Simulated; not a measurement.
## Antifluorite K2Se: smallest direct gap on the k points sampled by level of theory

No measured value is used here.

PBEsol and PBE0 are at the relaxed PBEsol cell (36.73 Å³/atom), G0W0@PBEsol at the slightly larger measured cell.

Q: Put these levels in order of the smallest direct gap on the k points sampled that they give for antifluorite K2Se, smallest first: G0W0@PBEsol, PBE0, PBEsol.

A: PBEsol (2.27 eV), G0W0@PBEsol (3.78 eV), PBE0 (3.89 eV)

At these levels the smallest gap is indirect and lower: PBE0 3.75, G0W0@PBEsol 3.70, PBEsol 2.11 eV. Computed values are for a static lattice. Spin–orbit coupling is included only where a level's name says +SOC; with heavier elements it mostly lowers gaps and can invert bands.  G0W0@PBEsol: the correction to the complete basis was taken at k points off the band edges. The larger cell lowers the gap a little, so part of the small difference between G0W0@PBEsol and PBE0 comes from the cells, and their order is a close call. Cutoffs and k meshes differ between the levels. The program's density-functional and Hartree–Fock values are scalar-relativistic unless marked +SOC, with PAW data made under PBE.
